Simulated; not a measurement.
Seebeck coefficient (μV/K, mean over directions) of n-type KNbO3 (Pm-3m) against carrier density, r2SCAN with spin-orbit coupling, rigid bands. Computed gap 1.90 eV; densities at which minority carriers matter at this gap, or further valleys turn the trend, are left out. Conductivity mass 0.50 mₑ (harmonic mean over directions), N_c = 3.1e19 cm⁻³ at 300 K.

```csv
electron density,300 K,500 K
1e16 cm⁻³,-949,-1040
1e17 cm⁻³,-751,-842
1e18 cm⁻³,-553,-644
3e18 cm⁻³,-459,-549
1e19 cm⁻³,[?],-446
3e19 cm⁻³,-272,-354
1e20 cm⁻³,-188,-258
3e20 cm⁻³,-125,[?]
1e21 cm⁻³,-64,-97
```

### Question
Complete the blanks.

### Answer

- 1e19 cm⁻³, 300 K: -359
- 3e20 cm⁻³, 500 K: -177

Rigid bands with a gap fixed in temperature, one relaxation time for all states, no polarons or phonon drag, and whether or not such doping can be reached.

KNbO3 (Pm-3m): a high-temperature phase held by its symmetry.
